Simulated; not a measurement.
Given:

```yaml
crystal:
  lattice:
    - [2.82150, 0.00000, 0.00000]
    - [0.00000, 2.82150, 0.00000]
    - [0.00000, 0.00000, 24.97549]
  atoms:
    - { symbol: F, position: [0.25000, 0.75000, 0.29954] }
    - { symbol: Li, position: [0.75000, 0.25000, 0.30199] }
    - { symbol: F, position: [0.75000, 0.25000, 0.38030] }
    - { symbol: Li, position: [0.25000, 0.75000, 0.37987] }
    - { symbol: F, position: [0.25000, 0.75000, 0.46003] }
    - { symbol: Li, position: [0.75000, 0.25000, 0.46012] }
    - { symbol: F, position: [0.75000, 0.25000, 0.53997] }
    - { symbol: Li, position: [0.25000, 0.75000, 0.53988] }
    - { symbol: F, position: [0.25000, 0.75000, 0.61970] }
    - { symbol: Li, position: [0.75000, 0.25000, 0.62013] }
    - { symbol: F, position: [0.75000, 0.25000, 0.70046] }
    - { symbol: Li, position: [0.25000, 0.75000, 0.69801] }
```

No spin polarisation.

All numbers come from r2SCAN, no spin-orbit coupling. Γ-centred 12×12×1 mesh, Fermi–Dirac width 0.05 eV. The cell is a slab with vacuum along z.

Problem. What smallest direct gap does the calculation give?

Solution. 7.81 eV.

Problem. What band gap does the calculation give?

Solution. 7.72 eV.

Problem. Predict the gap character.

Solution. Indirect, X → Γ.

Problem. What is the computed layer's space group (with vacuum)?

Solution. P4/nmm (No. 129).

No phonon test of stability was made. The cell was made from LiF in the rock salt structure (space group Fm-3m, No. 225) by this change: a free-standing slab of 6 layers (12 atoms, 2 a layer) is cut normal to the z axis, with 15 Å of vacuum and the in-plane cell held at bulk.
